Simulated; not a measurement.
Results of revPBE (plane waves, PAW) for antifluorite Li2Se.

Numerical settings: plane-wave cutoff 520 eV, 10×10×10 k mesh, Fermi–Dirac smearing 0.01 eV, scalar-relativistic PAW data made under PBE.

Cell (relaxed at this level):

```xyz
3
Lattice="0.0000 3.0404 3.0404 3.0404 0.0000 3.0404 3.0404 3.0404 0.0000" Properties=species:S:1:pos:R:3 pbc="T T T"
Li     1.5202     1.5202     1.5202
Li     4.5605     4.5605     4.5605
Se     0.0000     0.0000     0.0000
```

Question: Give the computed bulk modulus, band gap, smallest direct gap on the k points sampled and pressure derivative B′ of the bulk modulus.

Answer: 
- bulk modulus: 31.2 GPa
- band gap: 3.12 eV (indirect)
- smallest direct gap on the k points sampled: 3.35 eV
- pressure derivative B′ of the bulk modulus: 3.9

Spin–orbit coupling is not included.

Computed values are for the static lattice.

It cost very roughly 50 core-seconds of CPU time.

The program is a code for electronic structure.
